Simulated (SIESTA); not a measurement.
## SIESTA run on BaF₂ (I4mm, 3 atoms in the cell): self-consistent single point

Method of the run: GGA PBE, numerical atomic orbitals DZP, PseudoDojo PBE standard norm-conserving potentials (rewritten from UPF to PSML) (SIESTA).

Input:

```
# files in the folder: Ba.psml F.psml (PseudoDojo PBE standard)
SystemName  BaF2
SystemLabel baf2

NumberOfAtoms                3
NumberOfSpecies              2
%block ChemicalSpeciesLabel
  1 56 Ba
  2 9 F
%endblock ChemicalSpeciesLabel
LatticeConstant              1.0 Ang
%block LatticeVectors
     0.000000000    3.090700000    3.090700000
     3.090700000    0.000000000    3.090700000
     3.090700000    3.090700000    0.000000000
%endblock LatticeVectors
AtomicCoordinatesFormat      ScaledCartesian
%block AtomicCoordinatesAndAtomicSpecies
    -0.000000000   -0.000000000    0.050001345  1
     1.545350000    1.545350000    1.545350000  2
     4.636050000    4.636050000    4.636050000  2
%endblock AtomicCoordinatesAndAtomicSpecies

XC.functional                GGA
XC.authors                   PBE
PAO.BasisSize                DZP
PAO.EnergyShift              0.005 Ry
MeshCutoff                   400 Ry
%block kgrid.MonkhorstPack
    3   0   0  0.0
    0   3   0  0.0
    0   0   3  0.0
%endblock kgrid.MonkhorstPack
OccupationFunction           FD
ElectronicTemperature        10.0 meV

MaxSCFIterations             150
SCF.Mixer.Method             Broyden
SCF.Mixer.Weight             0.2
SCF.Mixer.History            6
SCF.DM.Tolerance             1.0E-04
Diag.ParallelOverK           true
WriteForces                  true
```

Output, abridged:

```
reinit: Reading from file input.fdf

reinit: System Name: BaF2
reinit: System Label: baf2

coor:   Atomic-coordinates input format  =     Cartesian coordinates
coor:                                          (in units of alat)

siesta: Atomic coordinates (Bohr) and species
siesta:     -0.00000  -0.00000   0.09449  1        1
siesta:      2.92029   2.92029   2.92029  2        2
siesta:      8.76086   8.76086   8.76086  2        3

siesta: System type = bulk

initatomlists: Number of atoms, orbitals, and projectors:      3    35    44

siesta: ******************** Simulation parameters ****************************
redata: Spin configuration                          = none
redata: Time-Reversal Symmetry                      = T
redata: Number of Atomic Species                    =        2
redata: Mesh Cutoff                                 =   400.0000 Ry
redata: Net charge of the system                    =     0.0000 |e|
redata: Min. number of SCF Iter                     =        0
redata: Max. number of SCF Iter                     =      150
redata: SCF convergence failure will abort job
redata: SCF mix quantity                            = Hamiltonian
redata: Mix DM or H after convergence               =   F
redata: Recompute H after scf cycle                 =   F
redata: Mix DM in first SCF step                    =   T
redata: No kicks to SCF
redata: DM Mixing Weight for Kicks                  =     0.5000
redata: Require Harris convergence for SCF          =   F
redata: Harris energy tolerance for SCF             =     0.000100 eV
redata: Require DM convergence for SCF              =   T
redata: DM tolerance for SCF                        =     0.000100
redata: Require EDM convergence for SCF             =   F
redata: EDM tolerance for SCF                       =     0.001000 eV
redata: Require H convergence for SCF               =   T
redata: Hamiltonian tolerance for SCF               =     0.001000 eV
redata: Require (free) Energy convergence for SCF   =   F
redata: (free) Energy tolerance for SCF             =     0.000100 eV
redata: Using DFT-D3 dispersion                     =   F
redata: Using Saved Data (generic)                  =   F
redata: Method of Calculation                       = Diagonalization
redata: Electronic Temperature                      =   116.0452 K
redata: Number of TDED substeps                     =        3
redata: Dynamics option                             = Single-point calculation
redata: Save all siesta data in one NC              =   F
redata: ***********************************************************************

%block SCF.Mixers
  Broyden
%endblock SCF.Mixers

%block SCF.Mixer.Broyden
  # Mixing method
  method broyden

  # Mixing options
  weight 0.2000
  weight.linear 0.2000
  weight.prime 0.2000
  history 6
%endblock SCF.Mixer.Broyden

DM_history_depth set to one: no extrapolation allowed by default for geometry relaxation
Size of DM history Fstack: 1
Total number of electrons:    24.000000
Total ionic charge:    24.000000

* ProcessorY, Blocksize:    1  36

* Orbital distribution balance (max,min):    35    35

 Kpoints in:           18 . Kpoints trimmed:           14

siesta: k-grid: Number of k-points = 14
siesta: k-points from Monkhorst-Pack grid
siesta: k-cutoff (effective) =     6.556 Ang
siesta: k-point supercell and displacements
siesta: k-grid:     3     0     0      0.000
siesta: k-grid:     0     3     0      0.000
siesta: k-grid:     0     0     3      0.000

diag: Algorithm                                     = D&C
diag: Parallel over k                               =   F
diag: Use parallel 2D distribution                  =   F
diag: Parallel block-size                           = 36
diag: Parallel distribution                         =     1 x     1
diag: Used triangular part                          = Lower
diag: Absolute tolerance                            =  0.100E-15
diag: Orthogonalization factor                      =  0.100E-05
diag: Memory factor                                 =  1.0000

superc: Internal auxiliary supercell:     7 x     7 x     7  =     343
superc: Number of atoms, orbitals, and projectors:   1029  12005  15092

                        Single-point calculation

superc: Internal auxiliary supercell:     7 x     7 x     7  =     343
superc: Number of atoms, orbitals, and projectors:   1029  12005  15092

outcell: Unit cell vectors (Ang):
        0.000000    3.090700    3.090700
        3.090700    0.000000    3.090700
        3.090700    3.090700    0.000000

outcell: Cell vector modules (Ang)   :    4.370910    4.370910    4.370910
outcell: Cell angles (23,13,12) (deg):     60.0000     60.0000     60.0000
outcell: Cell volume (Ang**3)        :     59.0474
new_DM -- step:     1
Initializing Density Matrix...

Attempting to read DM from file... Failed...
DM filled with atomic data:

InitMesh: MESH = 48 x 48 x 48 = 110592
InitMesh: Mesh cutoff (required, used) =   400.000   499.956 Ry

stepf: Fermi-Dirac step function

        iscf     Eharris(eV)        E_KS(eV)     FreeEng(eV)     dDmax    Ef(eV) dHmax(eV)
   scf:    1    -2101.757658    -2106.282999    -2106.282999  1.139793 -9.459799  8.117312
   scf:    2    -2108.919583    -2107.734115    -2107.734115  0.300415 -9.485667  4.319599
   scf:    3    -2108.439276    -2108.291278    -2108.291278  0.456805 -3.736640  0.275972
   scf:    4    -2108.298488    -2108.299788    -2108.299788  0.101115 -3.804295  0.337883
   scf:    5    -2108.286219    -2108.293898    -2108.293898  0.048981 -3.871547  0.530921
   scf:    6    -2108.299893    -2108.296997    -2108.296997  0.010730 -3.866714  0.428665
   scf:    7    -2108.303115    -2108.300261    -2108.300261  0.015246 -3.855574  0.282566
   scf:    8    -2108.303728    -2108.302763    -2108.302763  0.029764 -3.834491  0.008395
   scf:    9    -2108.302764    -2108.302764    -2108.302764  0.000423 -3.829572  0.001980
   scf:   10    -2108.302764    -2108.302764    -2108.302764  0.000092 -3.828806  0.000854

SCF Convergence by DM+H criterion
max |DM_out - DM_in|         :     0.0000917481
max |H_out - H_in|      (eV) :     0.0008541734
SCF cycle converged after 10 iterations

Using DM_out to compute the final energy and forces

siesta: E_KS(eV) =            -2108.3028

siesta: E_KS - E_eggbox =     -2108.3028

siesta: Atomic forces (eV/Ang):
     1   -0.000003   -0.000003   -0.264427
     2    0.000019    0.000019    0.135912
     3   -0.000017   -0.000017    0.135875
   Tot   -0.000001   -0.000001    0.007360
   Max    0.264427
   Res    0.108963    sqrt( Sum f_i^2 / 3N )
   Max    0.264427    constrained

Stress tensor Voigt[x,y,z,yz,xz,xy] (kbar):      -30.03      -30.03      -29.53       -0.01       -0.01       -0.01
(Free)E + p*V (eV/cell)    -2107.2022
Target enthalpy (eV/cell)    -2108.3028

siesta: Program's energy decomposition (eV):
siesta: Ebs     =      -412.534726
siesta: Eions   =      3400.247387
siesta: Ena     =       743.854826
siesta: Ekin    =      1070.726646
siesta: Enl     =       -38.793141
siesta: Eso     =         0.000000
siesta: Edftu   =         0.000000
siesta: DEna    =        -0.123946
siesta: DUscf   =         1.348762
siesta: DUext   =         0.000000
siesta: Ex      =      -452.626846
siesta: Ec      =       -32.441676
siesta: Exc     =      -485.068522
siesta: Eharris =     -2108.302764
siesta: Etot    =     -2108.302764
siesta: FreeEng =     -2108.302764

siesta: Atomic forces (eV/Ang):
siesta:      1   -0.000003   -0.000003   -0.264427
siesta:      2    0.000019    0.000019    0.135912
siesta:      3   -0.000017   -0.000017    0.135875
siesta: ----------------------------------------
siesta:    Tot   -0.000001   -0.000001    0.007360

siesta: Stress tensor (static) (eV/Ang**3):
siesta:    -0.018741   -0.000006   -0.000006
siesta:    -0.000006   -0.018741   -0.000006
siesta:    -0.000006   -0.000006   -0.018433

siesta: Cell volume =         59.047369 Ang**3

siesta: Pressure (static):
siesta:                Solid            Molecule  Units
siesta:           0.00020299          0.00015311  Ry/Bohr**3
siesta:           0.01863801          0.01405778  eV/Ang**3
siesta:          29.86138473         22.52304517  kBar
```

The run converged in 10 iterations.

The starting cell has typed, rounded lattice constants, without a prior relaxation at this level. Its lattice was rescaled by up to half a per cent. One atom was moved a little off its site on purpose. Values carry the incompleteness of an atom-centred basis.
